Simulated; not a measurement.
The starting structures come from a database of crystals and need not be the phases stable at ambient conditions.

Evanescent states of ReH4NO4 (I4_1/a, not sure to be the ambient phase, 20 atoms a cell, 11.3 Å³ an atom, -3 GPa at this level) along the normal of (110)

Computed with r2SCAN (plane waves, PAW).

No gap correction and no spin-orbit coupling; mid-gap values are interpolated between computed energies.

Energies count from the valence-band top; κ is the least over a 4×4 mesh across the current.

| E (eV) | κ (1/Å) | where |
|---|---|---|
| 0.11 | 0.282 | off Γ |
| 0.33 | 0.408 | off Γ |
| 0.55 | 0.471 | off Γ |
| 0.77 | 0.508 | off Γ |
| 0.99 | 0.533 | off Γ |
| 1.21 | 0.550 | off Γ |
| 1.43 | 0.562 | off Γ |
| 1.65 | 0.570 | off Γ |
| 1.87 | 0.575 | off Γ |
| 2.09 | 0.577 | off Γ |
| 2.31 | 0.576 | off Γ |
| 2.53 | 0.572 | off Γ |
| 2.75 | 0.565 | off Γ |
| 2.97 | 0.555 | off Γ |
| 3.19 | 0.541 | off Γ |
| 3.41 | 0.523 | off Γ |
| 3.63 | 0.500 | off Γ |
| 3.85 | 0.469 | off Γ |
| 4.07 | 0.425 | off Γ |
| 4.29 | 0.354 | Γ |
| 4.51 | 0.201 | Γ |

Q: How thick must the barrier be to attenuate the transmission by 10^8 when the electrodes' Fermi level lies at 1.87 eV, and what attenuation does that film give at 4.29 eV?

A: d = 8 ln 10 / (2 × 0.575) = 16.0 Å. At 4.29 eV it gives 8 × 0.354/0.575 = 4.9 decades.
